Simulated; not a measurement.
Input:

```yaml
crystal:
  lattice:
    - [4.16261, 0.00000, 0.00000]
    - [0.00000, 4.16261, 0.00000]
    - [2.08131, -2.08131, 3.01761]
  atoms:
    - { symbol: P, position: [0.25000, 0.25000, 0.50000] }
    - { symbol: In, position: [0.00000, 0.00000, 0.00000] }
```

No spin polarisation.

The values are results of PBE (PAW; 420 eV plane waves; scalar-relativistic without spin-orbit coupling), not measurements. Γ-centred 10×10×10 mesh, Fermi–Dirac width 0.05 eV.

### Question
What is the computed gap character?

### Answer
Direct at Γ.

### Question
Predict the band gap.

### Answer
0.46 eV.

### Question
What electron mass (principal values) does the calculation give?

### Answer
0.039, 0.039, 0.046 mₑ.

### Question
Predict the pressure.

### Answer
0.71 GPa.

Effective masses come from finite differences of ±0.01 Å⁻¹. Relaxations can't break the symmetry they start with, and stability was not tested.
